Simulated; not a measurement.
A set of related cells and their band gap.

Cell A: ScOF (Pbcm), 12 atoms in the cell; this is a structure built by hand that this text hasn't matched to a measured one, k-point mesh 8×8×6 on the run's own vectors.
```yaml
crystal:
  lattice:
    - [0.00000, 5.02305, 0.00000]
    - [0.00000, 0.00000, 5.34447]
    - [5.25434, 0.00000, 0.00000]
  atoms:
    - { symbol: Sc, position: [0.31273, 0.20200, 0.01898] }
    - { symbol: Sc, position: [0.68727, 0.70200, 0.98102] }
    - { symbol: Sc, position: [0.68727, 0.20200, 0.51898] }
    - { symbol: Sc, position: [0.31273, 0.70200, 0.48102] }
    - { symbol: F, position: [0.06017, 0.20200, 0.35367] }
    - { symbol: F, position: [0.93983, 0.70200, 0.64633] }
    - { symbol: F, position: [0.93983, 0.20200, 0.85367] }
    - { symbol: F, position: [0.06017, 0.70200, 0.14633] }
    - { symbol: O, position: [0.53351, 0.95200, 0.25000] }
    - { symbol: O, position: [0.46649, 0.45200, 0.75000] }
    - { symbol: O, position: [0.46649, 0.95200, 0.75000] }
    - { symbol: O, position: [0.53351, 0.45200, 0.25000] }
```

Cell B: ScOF (Pca2₁), 12 atoms in the cell; this is a structure built by hand that this text hasn't matched to a measured one, k-point mesh 8×8×6 on the run's own vectors.
```
ScFO
1.0
    0.00000     4.93267     0.00000
    0.00000     0.00000     5.31397
    5.82872     0.00000     0.00000
Sc O F
4 4 4
Direct
  0.21066   0.28504   0.08236
  0.78934   0.78504   0.91764
  0.78934   0.28504   0.58236
  0.21066   0.78504   0.41764
  0.02957   0.11562   0.35649
  0.97043   0.61562   0.64351
  0.97043   0.11562   0.85649
  0.02957   0.61562   0.14351
  0.47980   0.95534   0.12973
  0.52020   0.45534   0.87027
  0.52020   0.95534   0.62973
  0.47980   0.45534   0.37027
```

Plane-wave PAW calculations with the program, its default PAW set, cutoff 500 eV. The structures are at rest with PBE; other levels are single points on them. Neutral cells; Fermi-Dirac smearing of at most 0.05 eV in the solids, energies taken to zero width. The lattices are those relaxed with PBE, so at other levels the solids can be strained. Cells are local rest points, mostly with their start's symmetry. A dispersion term ran beside these levels; it doesn't touch the electrons. Gaps are highest filled to lowest empty Kohn-Sham level on the run's k-point mesh, states of defects and surfaces included; edges off the mesh make the true gap smaller, and under 0.08 eV counts as none; a gap is called direct where the least direct separation is within 0.02 eV of it.

**Question.** Give the band gap (eV) at the level r2SCAN, cell by cell.

**Answer.** 
```tsv
cell	r2SCAN
A	4.92 (indirect)
B	5.41 (indirect)
```

With r2SCAN the value of B exceeds that of A by 0.49 eV.
